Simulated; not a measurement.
An input for (SrTiO3)1/(SrHfO3)5 cubic perovskite (001) superlattice on KTaO3 (SrHfO3 held in this type, which need not be the stable form; untilted and non-polar, as the cell's symmetry holds it, where a distortion can lie lower):

Input:
```yaml
crystal:
  lattice:
    - [4.024596278, 0.0, 0.0]
    - [0.0, 4.024596278, 0.0]
    - [0.0, 0.0, 24.928529103]
  atoms:
    - { symbol: Sr, position: [0.0, 0.0, 0.0] }
    - { symbol: O, position: [0.5, 0.5, 0.0] }
    - { symbol: Ti, position: [0.5, 0.5, 0.077658] }
    - { symbol: O, position: [0.5, 0.0, 0.077658] }
    - { symbol: O, position: [0.0, 0.5, 0.077658] }
    - { symbol: Sr, position: [0.0, 0.0, 0.1553161] }
    - { symbol: O, position: [0.5, 0.5, 0.1553161] }
    - { symbol: Hf, position: [0.5, 0.5, 0.2397845] }
    - { symbol: O, position: [0.5, 0.0, 0.2397845] }
    - { symbol: O, position: [0.0, 0.5, 0.2397845] }
    - { symbol: Sr, position: [0.0, 0.0, 0.3242529] }
    - { symbol: O, position: [0.5, 0.5, 0.3242529] }
    - { symbol: Hf, position: [0.5, 0.5, 0.4087213] }
    - { symbol: O, position: [0.5, 0.0, 0.4087213] }
    - { symbol: O, position: [0.0, 0.5, 0.4087213] }
    - { symbol: Sr, position: [0.0, 0.0, 0.4931896] }
    - { symbol: O, position: [0.5, 0.5, 0.4931896] }
    - { symbol: Hf, position: [0.5, 0.5, 0.577658] }
    - { symbol: O, position: [0.5, 0.0, 0.577658] }
    - { symbol: O, position: [0.0, 0.5, 0.577658] }
    - { symbol: Sr, position: [0.0, 0.0, 0.6621264] }
    - { symbol: O, position: [0.5, 0.5, 0.6621264] }
    - { symbol: Hf, position: [0.5, 0.5, 0.7465948] }
    - { symbol: O, position: [0.5, 0.0, 0.7465948] }
    - { symbol: O, position: [0.0, 0.5, 0.7465948] }
    - { symbol: Sr, position: [0.0, 0.0, 0.8310632] }
    - { symbol: O, position: [0.5, 0.5, 0.8310632] }
    - { symbol: Hf, position: [0.5, 0.5, 0.9155316] }
    - { symbol: O, position: [0.5, 0.0, 0.9155316] }
    - { symbol: O, position: [0.0, 0.5, 0.9155316] }
basis:
  ecutwfc: 420
  ecutrho_ratio: 4
  xc_grid: 2
kpoints:
  mp_grid: { grid: [6, 6, 1] }
hamiltonian:
  xc: pbe
  dispersion: none
  pseudopotentials: { kind: paw }
scf:
  n_extra_bands: 22
  occupations: { method: fermi_dirac, width: 0.01 }
output:
  forces: true
  stress: true
  eigenstates:
    kpoints:
      - [0, 0, 0]
      - [0, 0, 0.5]
      - [0.5, 0.5, 0]
      - [0.5, 0, 0]
      - [0, 0.5, 0]
    e_range: [-4.0, 6.0]
    localisation: true
relax:
  f_tol: 0.02
  max_steps: 60
  cell: { fix: [a, b, angles], stress_tol: 0.08 }
```

All values below come from PBE (plane waves to 420 eV, PAW). Scalar-relativistic, without spin–orbit coupling; the runs are not spin-polarised. Its k-point mesh 6×6×1, Fermi–Dirac width 0.01 eV.

Question: Write the closing report of this run, without the band table and long remarks, to eight decimals at most.

Answer: 
```
SCF converged after 8 iterations
Free energy (F): -112638.323475 eV
Harris-Foulkes:  -112638.323475 eV  (|F-HF|=4.37e-11)
Internal energy: -112638.323475 eV  (E = F + TS)
E sigma→0 (E₀):  -112638.323475 eV
Fermi energy:    11.981468 eV
--- Per-component energies (eV) ---
  E_band       = -755.872657
  E_kinetic    = 7036.409178
  E_local      = -45481.711192  (includes V_loc(G=0)·N_el)
  E_nonlocal   = -4131.827609
  E_hartree    = 19960.180040
  E_xc         = -3986.004189
  E_vxc        = -4146.416533  (∫ρ·V_xc dr)
  E_paw        = -54705.170462  (= ΣΔE_a)
  E_vpaw       = 6047.269383  (= ΣTr[D̂ρ^β])
  E_aug_tail   = 0.044502  (compensation charges beyond the density's cutoff)
  E_ewald      = -31330.243744
  E_smearing   = 0.000000  (= −TS)
  E_closure    = 0.000000  (closes the sum)
  Σ components = -112638.323475   (vs F -112638.323475, Δ=0.00e0)
--- Forces (eV/Å), atoms counted from 1 ---
  atom   1  Sr     0.00000000     0.00000000     0.00122722
  atom   2  O      0.00000000     0.00000000    -0.00482837
  atom   3  Ti    0.00000000    0.00000000     0.00000000
  atom   4  O     0.00000000    0.00000000     0.00000000
  atom   5  O     0.00000000     0.00000000     0.00000000
  atom   6  Sr     0.00000000     0.00000000    -0.00122722
  atom   7  O      0.00000000     0.00000000     0.00482837
  atom   8  Hf    0.00000000     0.00000000    -0.00425740
  atom   9  O      0.00000000     0.00000000    -0.00244330
  atom  10  O      0.00000000     0.00000000    -0.00244330
  atom  11  Sr    0.00000000     0.00000000     0.01502641
  atom  12  O      0.00000000     0.00000000    -0.01110126
  atom  13  Hf     0.00000000     0.00000000    -0.00131036
  atom  14  O     0.00000000     0.00000000    -0.00307834
  atom  15  O     0.00000000     0.00000000    -0.00307834
  atom  16  Sr     0.00000000     0.00000000     0.00359191
  atom  17  O     0.00000000     0.00000000    -0.00345677
  atom  18  Hf     0.00000000    0.00000000     0.00000000
  atom  19  O     0.00000000    0.00000000     0.00000000
  atom  20  O     0.00000000     0.00000000     0.00000000
  atom  21  Sr     0.00000000     0.00000000    -0.00359191
  atom  22  O     0.00000000     0.00000000     0.00345677
  atom  23  Hf     0.00000000     0.00000000     0.00131036
  atom  24  O     0.00000000     0.00000000     0.00307834
  atom  25  O     0.00000000     0.00000000     0.00307834
  atom  26  Sr    0.00000000     0.00000000    -0.01502641
  atom  27  O      0.00000000     0.00000000     0.01110126
  atom  28  Hf    0.00000000     0.00000000     0.00425740
  atom  29  O      0.00000000     0.00000000     0.00244330
  atom  30  O      0.00000000     0.00000000     0.00244330
  max |Σ_I F_I| component: 8.67e-19 eV/Å
--- Stress (GPa, compression-positive) ---
       10.289185       0.000000       0.000000
        0.000000      10.289185      0.000000
        0.000000      0.000000       0.014942
  P = ⅓ Tr σ = 6.8644 GPa (68.644 kbar)
--- Relaxed structure (4 steps of the walk, 3 accepted, 1 SCFs on fresh bases) ---
  F+E_penalty+E_count = -112638.32347520 eV   max|allowed force component| = 1.503e-2 eV/Å   (the final SCF, on the basis selected at the relaxed cell)
  cell:  # Å, volume = 403.9079 Å³
    - [4.02459628, 0.0, 0.0]
    - [0.0, 4.02459628, 0.0]
    - [0.0, 0.0, 24.93662546]
  atoms:
    - { symbol: Sr, position: [0.0, 0.0, 0.00093012] }
    - { symbol: O, position: [0.50000000, 0.50000000, -6.91047455e-5] }
    - { symbol: Ti, position: [0.50000000, 0.50000000, 0.07765803] }
    - { symbol: O, position: [0.50000000, 0.0, 0.07765803] }
    - { symbol: O, position: [0.0, 0.50000000, 0.07765803] }
    - { symbol: Sr, position: [0.0, 0.0, 0.15438594] }
    - { symbol: O, position: [0.50000000, 0.50000000, 0.15538517] }
    - { symbol: Hf, position: [0.50000000, 0.50000000, 0.24036244] }
    - { symbol: O, position: [0.50000000, 0.0, 0.24021986] }
    - { symbol: O, position: [0.0, 0.50000000, 0.24021986] }
    - { symbol: Sr, position: [0.0, 0.0, 0.32402947] }
    - { symbol: O, position: [0.50000000, 0.50000000, 0.32442058] }
    - { symbol: Hf, position: [0.50000000, 0.50000000, 0.40891197] }
    - { symbol: O, position: [0.50000000, 0.0, 0.40887003] }
    - { symbol: O, position: [0.0, 0.50000000, 0.40887003] }
    - { symbol: Sr, position: [0.0, 0.0, 0.49317882] }
    - { symbol: O, position: [0.50000000, 0.50000000, 0.49325128] }
    - { symbol: Hf, position: [0.50000000, 0.50000000, 0.57765803] }
    - { symbol: O, position: [0.50000000, 0.0, 0.57765803] }
    - { symbol: O, position: [0.0, 0.50000000, 0.57765803] }
    - { symbol: Sr, position: [0.0, 0.0, 0.66213724] }
    - { symbol: O, position: [0.50000000, 0.50000000, 0.66206479] }
    - { symbol: Hf, position: [0.50000000, 0.50000000, 0.74640410] }
    - { symbol: O, position: [0.50000000, 0.0, 0.74644604] }
    - { symbol: O, position: [0.0, 0.50000000, 0.74644604] }
    - { symbol: Sr, position: [0.0, 0.0, 0.83128660] }
    - { symbol: O, position: [0.50000000, 0.50000000, 0.83089549] }
    - { symbol: Hf, position: [0.50000000, 0.50000000, 0.91495362] }
    - { symbol: O, position: [0.50000000, 0.0, 0.91509620] }
    - { symbol: O, position: [0.0, 0.50000000, 0.91509620] }
```

Cost: roughly 5 core-minutes.
